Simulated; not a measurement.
**Short convergence ladder for BiS (Cm, 4 atoms in the cell)**

```
CELL_PARAMETERS angstrom
      2.83287    -2.79049     0.00000
      2.83287     2.79049     0.00000
     -1.65000     0.00000    10.87060
ATOMIC_POSITIONS crystal
  Bi 0.19052 0.19052 0.34731
  Bi 0.81082 0.81082 0.65729
  S  0.73361 0.73361 0.38560
  S  0.26639 0.26639 0.61440
```

Base method: LDA (PW92), default PAW files made with PBE (plane waves).

Base settings: basis.ecutwfc = 420 eV; kpoints.mp_grid.grid = 6 6 1; hamiltonian.xc = lda; hamiltonian.pseudopotentials = {kind: paw} (the program's default PAW files); scf.occupations.method = fermi_dirac; scf.occupations.width = 0.1 eV.

The count of work is k-points × plane waves × bands × iterations; it is no time.

**The cutoff for other potential files**

Level: DFT, LDA (PW92), plane waves, harder PAW files (source: dft) made with PBE.

In this ladder: hamiltonian.pseudopotentials = {kind: paw, source: dft}.

The second cell is the first with its lattice scaled by 0.98.

The mesh stays at the base's, so the ladder's end is converged at best in this setting alone.

The first pressure column holds the program's estimate of the finite-basis (Pulay) stress, which hides part of the cutoff error; the other is without it.

Only quantities that move along the ladder and can be compared are tabulated.

```csv
basis.ecutwfc,free energy less the last step's (meV/atom),energy of the compressed cell less the first (meV/atom),pressure (GPa),pressure without the Pulay estimate (GPa),largest difference of a force vector from the last step's (eV/Å),count of work / last
230 eV,13649.13,-42.05,-1.84,-259.42,0.077,0.12
280 eV,2500.20,-15.09,-1.43,-62.33,0.023,0.15
355 eV,156.05,-1.90,-1.27,-6.69,0.004,0.20
435 eV,5.33,-1.52,-1.26,-1.51,0.001,0.28
510 eV,0.67,-1.55,-1.26,-1.27,0.000,0.36
610 eV,0.45,-1.55,-1.26,-1.27,0.000,0.46
765 eV,0.10,-1.56,-1.27,-1.27,0.000,0.64
1020 eV,0.00,-1.56,-1.27,-1.27,0.000,1.0
```

Coarsest basis.ecutwfc that holds the forces within 0.01 eV/Å of the last step, with all finer ones: 355 eV, at 0.20 of the last step's count of work; the step before is off by 0.023 eV/Å.

Coarsest basis.ecutwfc that holds the free energy within 1 meV/atom of the last step, with all finer ones: 510 eV, at 0.36 of the last step's count of work; the step before is off by 5.3 meV/atom.

Coarsest basis.ecutwfc that holds the energy of the compressed cell less the first within 0.2 meV/atom of the last step, with all finer ones: 435 eV, at 0.28 of the last step's count of work; the step before is off by 0.34 meV/atom.

The energy difference between the two cells stays within 1 meV/atom of the last step's from 355 eV on, the total only from 510 eV on: much of the error is common to both cells and cancels.

At the lowest cutoff the pressure without the Pulay estimate lies 258 GPa under the last step's, the usual sign of Pulay stress in an incomplete plane-wave basis.

On the base run: the starting cell comes from a database of computed structures (which also holds hypothetical and non-ambient phases and stackings), without a prior relaxation at this level. Its lattice was rescaled by up to half a per cent. One atom was moved a little off its site on purpose. The run gives no clean gap (levels at the Fermi energy touch, overlap or are partly filled at this smearing), which alone does not show that the compound is a metal. Without a gap this mesh is coarse (it stands for a supercell whose shortest vector is 11 Å).

Keys are those of the program.
